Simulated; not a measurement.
Band structure of a (001) slab of Pd (cut from a parent of space group no. 225; 4 atoms in the cell).

```
Pd
1.0
    2.71483     0.00000     0.00000
   -2.71483     2.71483     0.00000
    0.00000     0.00000    21.87600
Pd
4
Direct
  0.00000   0.00000   0.45523
  0.00000   0.50000   0.36570
  0.00000   0.00000   0.63430
  0.00000   0.50000   0.54477
```

Level of theory: PBE, PAW files (plane waves).

Settings: basis.ecutwfc = 420 eV; kpoints.mp_grid.grid = 11 11 1; hamiltonian.xc = pbe; hamiltonian.pseudopotentials = {kind: paw} (the program's default PAW files); scf.occupations.method = fermi_dirac; scf.occupations.width = 0.05 eV; kpoints.band_path.path = [[0.5, 0.0, 0.0], [0.0, 0.0, 0.0], [0.0, 0.5, 0.0], [0.5, 0.0, 0.0]]; kpoints.band_path.npoints = 8.

The starting cell comes from a database of computed structures (which also holds hypothetical and non-ambient phases and stackings), without a prior relaxation at this level. The slab is cut from that crystal, and its faces are unrelaxed. Its lattice was rescaled in the plane by a random factor within 2.5 % of one. Spin polarisation is off.

Levels in eV from the Fermi level, bands 33 to 40:
```
point     33     34     35     36    37    38    39    40
-----  -----  -----  -----  -----  ----  ----  ----  ----
M       0.38   0.38   0.74   0.74  4.60  4.60  6.99  6.99
Γ      -0.57  -0.55  -0.55  -0.12  0.02  0.13  0.13  1.04
X      -0.51  -0.51  -0.14  -0.14  1.82  1.82  2.45  2.45
```

Bands cross the Fermi level along this path, so the cell is metallic at this level.

Keys are those of the program.
